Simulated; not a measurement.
## Worked energetics: C(111):H with two OH

C(111):H with two OH, 3 bilayers, surface cell 7.5 x 8.7 Å, 2x1x1 k points. The numbers are results of PBE-D3(BJ) (plane waves to 420 eV, PAW), not measurements. The slab states were run without spin polarisation. No Hubbard U. Energies are electronic; tops by NEB or saddle search, between relaxed ends that need not be the lowest states, on an unconverged cell and mesh. The saddle order is not shown.

The reaction: the surface fragment of DMZ exchanges a second ligand with a neighbouring O-H group, starting from the surface left by an earlier step (DMZ exchanges a ligand with a surface O-H group and alkane forms), after CH4 has left.

Total energies of the cell in eV (only differences have meaning):

| state | energy (eV) |
|---|---|
| start | -23193.926 |
| top of the barrier | -23192.086 |
| end | -23192.889 |

### Question
Work out the barrier, the reaction energy, the back barrier, the rate at 473 K and the temperature at which it reaches one per second, for an assumed prefactor of 1e13 per second.

### Answer
Barrier = -23192.086 - (-23193.926) = 1.84 eV. Reaction energy = -23192.889 - (-23193.926) = +1.04 eV. Back barrier = -23192.086 - (-23192.889) = 0.80 eV.
With an assumed prefactor of 1e13 per second, the rate at 473 K (kT = 0.0408 eV) is 1e13 x exp(-1.84 / 0.0408) = about 10^-6.6 per second, and it reaches one per second at T = 1.84 / (8.617e-5 x ln 1e13) = about 710 K. A hydrogen atom moves in this step, so zero-point energy and tunnelling, left out here, usually make it faster, above all at low temperature.

Here DMZ is dimethylzinc.
